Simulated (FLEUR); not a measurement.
Input and output of a self-consistent single point for Sr (Fm-3m, 1 atom in the cell) (FLEUR).

Computed with PBE, all-electron FLAPW (FLEUR), scalar-relativistic valence with spin-orbit coupling in second variation (FLEUR).

```
Sr
1.0
    0.00000     3.03361     3.03361
    3.03361     0.00000     3.03361
    3.03361     3.03361     0.00000
Sr
1
Direct
  0.00000   0.00000   0.00000
```

Reference input (self-consistent single point, DFT, PBE, all-electron FLAPW (FLEUR), scalar-relativistic valence): Kmax = 3.8 1/bohr; GmaxXC = 15.2 1/bohr; xcFunctional = pbe; jspins = 1; l_soc = F; mode = hist; fermiSmearingEnergy = 0.00367493 Htr; mesh (inpgen div1-3) = 8 8 8; inpgen gamma flag = true; Gmax = 15.2 1/bohr; numbands = 0; maxIterBroyd = 40. This run's input differs from it in these lines:

```diff
@@ -14,2 +14,3 @@
 &kpt div1=8 div2=8 div3=8 gamma=t /
+&soc 0.0 0.0 /
 &end /
@@ -27,5 +28,5 @@
       <magnetism jspins="1"/>
-      <soc l_soc="F" theta="0.0" phi="0.0" spav="F"/>
+      <soc l_soc="T" theta="0.0" phi="0.0" spav="F"/>
       <expertModes spex="0" secvar="F"/>
-      <geometryOptimization l_f="T" forcealpha="1.0" forcemix="BFGS" epsdisp="0.00001" epsforce="0.00001"/>
+      <geometryOptimization l_f="F" forcealpha="1.0" forcemix="BFGS" epsdisp="0.00001" epsforce="0.00001"/>
       <ldaU l_linMix="F" mixParam="0.05" spinf="1.0"/>
```

Output, abridged:

```
 Iteration:     1   Distance:       1.42601792 me/bohr^3
 Iteration:     2   Distance:       1.35644266 me/bohr^3
 Iteration:     3   Distance:       0.17781901 me/bohr^3
 Iteration:     4   Distance:       0.15532124 me/bohr^3
 Iteration:     5   Distance:       0.01820407 me/bohr^3
   [... 2 lines left out ...]
 Iteration:     8   Distance:       0.00029922 me/bohr^3
 Iteration:     9   Distance:       0.00017957 me/bohr^3
 Iteration:    10   Distance:       0.00002869 me/bohr^3
 Iteration:    11   Distance:       0.00000241 me/bohr^3
 Run finished successfully
 Stop message:
   all done

[file out, last iteration]
             iter=     11
[...]
          total density-effective poten   -5.1523430886E+03
          total charge density-energy d   -1.0518390426E+02
 Updated energy parameters for spin:           1
[...]
 fermi energy and band-weighting factors:

[...]
FERMIE:
          first approx. to ef    (T=0)  :   0.149396 htr   (energy of the highest occ. eigenvalue)
          number of occ. states  (T=0)  :        778
          first approx. to seigv (T=0)  : -10.781125 htr
          sum of weights of occ. states :  10.007812
          sum of semicore charge        :   0.000000 e
FERHIS:  Fermi-Energy by histogram:
          bandgap                     :   0.000000 htr
   [... lines left out ...]
          charge neutrality (T=0)     :   0.015625    (zero if the highest occ. eigenvalue is "entirely" occupied)
     EF_NEWTON:  Adjust Fermi-Energy by Newton-Method.
 Direct bandgap for spin            1 :    1.1653479763704122E-002  Htr
 ---->    free energy=                     -3179.8534203395 htr
   [... lines left out ...]
 TOTAL FORCE FOR ATOM TYPE=  1  X=  0.000   Y=  0.000   Z=  0.000
                       FX_TOT= 0.000000 FY_TOT= 0.000000 FZ_TOT= 0.000000
No new postions, force convergence required= 0.00001; max force distance= 0.00000
---->    distance of charge densities for spin  1                 it=   11:     0.000002 me/bohr**3
GENERALIZED ANDERSON MIXING: alpha=   0.05000 History-length=10
     ******* it= 11  is completed********
```

The run converged in 11 iterations. 

The starting cell comes from a database of computed structures (which also holds hypothetical and non-ambient phases and stackings), without a prior relaxation at this level. Values depend on the basis (sphere radii, cutoffs, local orbitals), which need not be converged. The log's line on a gap gives a spacing of levels on this mesh, which the program prints for metals too.

Cost on one core of a shared machine: roughly 50 s.
